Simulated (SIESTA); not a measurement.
## Converging the k-point mesh: ZnS (R3m, 2 atoms in the cell)

```yaml
crystal:
  lattice:
    - [0.00000, 2.71853, 2.71853]
    - [2.71853, 0.00000, 2.71853]
    - [2.71853, 2.71853, 0.00000]
  atoms:
    - { symbol: Zn, position: [0.00531, 0.00531, 0.00531] }
    - { symbol: S, position: [0.25000, 0.25000, 0.25000] }
```

Method of the run: GGA PBE, numerical atomic orbitals TZP, PseudoDojo PBE standard norm-conserving potentials (rewritten from UPF to PSML) run with SIESTA.

Base settings: XC.functional = GGA; XC.authors = PBE; potentials = PseudoDojo PBE standard; PAO.BasisSize = TZP; PAO.EnergyShift = 0.005 Ry; MeshCutoff = 300 Ry; kgrid.MonkhorstPack = 6 6 6; OccupationFunction = FD; ElectronicTemperature = 232.09 K; MaxSCFIterations = 150.

The second cell is the first with its lattice scaled by 0.98.

Only quantities that move along the ladder and can be compared are tabulated.

Core times come from one kind of shared machine, to one figure; runs under 30 s give none.

The starting cell has typed, rounded lattice constants, without a prior relaxation at this level. Its lattice was rescaled by up to half a per cent. One atom was moved a little off its site on purpose. Values carry the incompleteness of an atom-centred basis.

Steps (kgrid.MonkhorstPack): 2 2 2; 3 3 3; 4 4 4; 5 5 5; 6 6 6; 7 7 7; 8 8 8; 9 9 9; 10 10 10; 11 11 11; 12 12 12; 14 14 14; 15 15 15; 17 17 17; 18 18 18; 20 20 20; 23 23 23.

Question: What is the coarsest kgrid.MonkhorstPack that holds the forces within 0.005 eV/Å of the last step, with all finer ones?

Answer: 4 4 4; the step before is off by 0.008 eV/Å.

Question: What is the coarsest kgrid.MonkhorstPack that holds the free energy within 1 meV/atom of the last step, with all finer ones?

Answer: 7 7 7; the step before is off by 1.3 meV/atom.

| kgrid.MonkhorstPack | free energy less the last step's (meV/atom) | energy of the compressed cell less the first (meV/atom) | pressure (GPa) | largest difference of a force vector from the last step's (eV/Å) | gap on the mesh (eV) | core time / last (rough) |
|---|---|---|---|---|---|---|
| 2 2 2 | 632.68 | 78.75 | 7.75 | 0.004 | 2.103 | – |
| 3 3 3 | 94.29 | 39.14 | 2.64 | 0.008 | 2.224 | – |
| 4 4 4 | 21.16 | 32.82 | 1.88 | 0.001 | 2.250 | – |
| 5 5 5 | 4.96 | 31.35 | 1.69 | 0.000 | 2.258 | – |
| 6 6 6 | 1.31 | 30.94 | 1.64 | 0.000 | 2.260 | – |
| 7 7 7 | 0.38 | 30.84 | 1.63 | 0.000 | 2.261 | – |
| 8 8 8 | 0.12 | 30.81 | 1.63 | 0.000 | 2.261 | – |
| 9 9 9 | 0.04 | 30.81 | 1.63 | 0.000 | 2.261 | – |
| 10 10 10 | 0.01 | 30.81 | 1.63 | 0.000 | 2.261 | – |
| 11 11 11 | 0.01 | 30.81 | 1.63 | 0.000 | 2.261 | – |
| 12 12 12 | 0.00 | 30.81 | 1.63 | 0.000 | 2.261 | – |
| 14 14 14 | 0.00 | 30.81 | 1.63 | 0.000 | 2.261 | 0.3 |
| 15 15 15 | 0.00 | 30.81 | 1.63 | 0.000 | 2.261 | 0.4 |
| 17 17 17 | 0.00 | 30.81 | 1.63 | 0.000 | 2.261 | 0.6 |
| 18 18 18 | 0.00 | 30.81 | 1.63 | 0.000 | 2.261 | 0.6 |
| 20 20 20 | 0.00 | 30.81 | 1.63 | 0.000 | 2.261 | 0.7 |
| 23 23 23 | 0.00 | 30.81 | 1.63 | 0.000 | 2.261 | 1 |

The energy difference between the two cells stays within 1 meV/atom of the last step's from 5 5 5 on, the total only from 7 7 7 on: much of the error is common to both cells and cancels.
